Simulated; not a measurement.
WC: Pb on a C site, symmetric start

The parent structure is a 20-atom supercell of WC (space group P-6m2, No. 187; a = 2.898 Å, c = 2.828 Å) at its relaxed geometry.

Modification: one C atom is replaced by Pb, atoms relaxed at fixed cell.

The values are results of PBEsol, no SOC, not measurements. k-mesh 6×7×6 (Γ-centred); smearing 0.05 eV (Fermi–Dirac).

```json
[
 {"quantity": "pressure", "base": "0.0 GPa", "changed": "42.2 GPa", "shift": "+42.2 GPa"},
 {"quantity": "energy gained by relaxation", "base": "–", "changed": "8.55 eV", "shift": "–"},
 {"quantity": "largest displacement of a host atom from its site in the perfect cell", "base": "–", "changed": "0.23 Å", "shift": "–"},
 {"quantity": "mean distance from the defect site to its nearest host atoms", "base": "2.19 Å", "changed": "2.40 Å", "shift": "+0.21 Å"}
]
```

Final structure:

```xyz
20
Lattice="5.7969 0.0000 -2.8277 -2.8985 5.0203 0.0000 2.8985 0.0000 5.6555" Properties=species:S:1:pos:R:3 pbc="T T T"
W     -0.1751    -0.0901    -0.1163
W     -1.4302     2.5160     0.0193
W      3.0360    -0.0529    -0.1414
W      3.0438    -0.0739     2.9555
W      1.4678     2.6457    -0.1408
W      1.4543     2.6551     2.9596
W      5.6631    -0.0700     0.1522
W      5.7998     0.0309     2.8229
W      4.3486     2.5118    -0.0062
W      4.3308     2.4764     2.8144
Pb     1.4351     0.8169     1.4120
C      0.0375     3.3648     1.4183
C      4.3144     0.8445     1.4410
C      4.3875     0.8544     4.2589
C      2.8872     3.3166     1.4391
C      2.9137     3.3555     4.2163
C      7.2078     0.8696     1.4031
C      4.3751     0.8545    -1.4483
C      5.7573     3.2838     1.4457
C      2.9120     3.3593    -1.4558
```

In so small a cell the defect repeats every few ångströms: this is an ordered compound, not a dilute defect. The defect started on the ideal C site; the skewed supercell with the defect has no symmetry (P1), so none held the atoms in place during relaxation. The final runs are not spin-polarised. The defect cell is not spin-polarised.
